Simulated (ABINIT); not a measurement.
σxx against uniaxial strain in zinc-blende BP (space group 216): C11 (ABINIT, PBE)

```xyz
2
Lattice="0.0000 2.2737 2.2737 2.2396 0.0000 2.2737 2.2396 2.2737 0.0000" Properties=species:S:1:pos:R:3 pbc="T T T"
B      0.0000     0.0000     0.0000
P      3.3593     3.4105     3.4105
```

Computed with PBE, norm-conserving pseudopotentials (PseudoDojo nc-sr-05 PBE standard) (plane waves; ABINIT). Settings: pseudos = [B.upf, P.upf]; ecut = 49 Ha; ixc = 11; occopt = 3; tsmear = 0.00036749 Ha; ngkpt = 14 14 14; nshiftk = 1; shiftk = 0 0 0; potentials = PseudoDojo nc-sr-05 PBE standard; nband = 9; kptopt = 1; nstep = 60; tolvrs = 1e-11. The cell above is the first row's. The rows stretch one cube axis (x) by the strain ε and hold the other two. Stress is positive in tension. In all rows fractional positions and the k mesh are held.

```
ε (%)  σxx (GPa)
-----  ---------
-1.5       -5.16
-1.0       -3.42
-0.5       -1.70
0.0         0.01
0.5         1.69
1.0         3.36
1.5         5.01
2.0            ?
```

The 7 complete rows are fitted with a parabola, σxx against ε. Least squares gives σxx = 0.006 + 3.3900·ε - 0.0362·ε². Residuals (row less fit): 0.000, 0.000, -0.002, 0.004, -0.002, 0.000, 0.000; standard error 0.002 (degrees of freedom: 4). The slope at ε = 0, 3.3900 GPa per cent, gives C11 ≈ 100 × 3.3900 = 339 GPa, for the static lattice.

### Question
Estimate the missing σxx (ε = 2.0); what did the run itself give?

### Answer
σxx = 0.006 + 3.3900 × 2.0 - 0.0362 × 2.0² = 6.641 GPa. The calculation gives 6.64 GPa, which the fit meets to the printed digits. The row lies outside the fitted rows, so this is an extrapolation.

Carrying the step between the two nearest rows on in a straight line would have given 6.66, off by 0.02; series whose last step already gives the withheld value aren't shown. The reference cell has the volume at which an earlier scan in this program and functional put its minimum by a fit. The runs keep the symmetry of the cell, so they don't test it for distortions. The unstrained cell stands at a pressure of -0.01 GPa, and the constants belong to that pressure. By symmetry this strain leaves no force on the atoms; the largest in the rows is 0.000 eV/Å. Cutoffs and mesh are single choices, not tested for convergence of this quantity. Series with a scatter that would blur these digits, or in which a gap closes, are not shown. Strain series were run only where this level's volume lies within 10 % of a first guess from the measured size.
